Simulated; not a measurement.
**Amorphous C₁₀₀**

The cell was made by melting and quenching with the CHGNet potential and then relaxed with DFT. The hot cell started wider than the set density and was brought back towards it in steps. It is the lowest in DFT energy of 2 quenches. It is a model cell: composition and starting density were chosen by hand, and all elements were melted together. The geometry includes D3(BJ) dispersion. It was annealed in between by ab initio MD, 121 steps of 1.0 fs from 2475 K.

Level of theory: PBE-D3(BJ), scalar-relativistic without spin-orbit coupling (plane waves to 420 eV, PAW). Geometry, pressure, stress and energy are those of the PBE run. Its sampling: a 2×2×2 Γ-centred mesh; Fermi-Dirac width 0.05 eV; no spin polarisation. The levels at the Fermi energy are partly filled. A closed spacing in one fast-quenched cell at PBE doesn't show the material to be a metal.

| Quantity | Value |
|---|---|
| Number of atoms in the cell | 100 |
| Density (volume relaxed, with D3(BJ)) | 2.35 g/cm^3 |
| Volume per atom | 8.50 Å^3 |
| Pressure on a 2×2×2 Γ-centred mesh | 0.03 GPa |
| Largest force and stress component on that mesh (the relaxation ran on one k-point at (1/4, 1/4, 1/4)) | 0.21 eV/Å and 0.2 GPa |
| Energy relative to graphite (lowest mix at this level among the phases computed, not always the ambient ones) | 0.738 eV/atom |
| Gap on a 2×2×2 Γ-centred mesh (PBE) | within the smearing (under twice its width) |

Bonds are counted up to C-C 1.76 Å.

```yaml
Mean coordination of C: 3.12 (1 with 2, 86 with 3, 13 with 4)
Mean C-C bond: 1.465 Å (spread 0.066 Å, 156 counted)
Bond angle at C: mean 116.9°, spread 12.7°
```

Its density started from a set value of 2.30 g/cm³. The quench (nominally 820 K/ps over its main leg) was far faster than any real one, so the model tends to hold more defects than a real film. Values belong to this one cell and scatter from quench to quench. Volume and shape were free in the relaxation. On a 2×2×2 Γ-centred mesh force components of up to 0.21 eV/Å stay, since the relaxation ran on one k-point at (1/4, 1/4, 1/4).
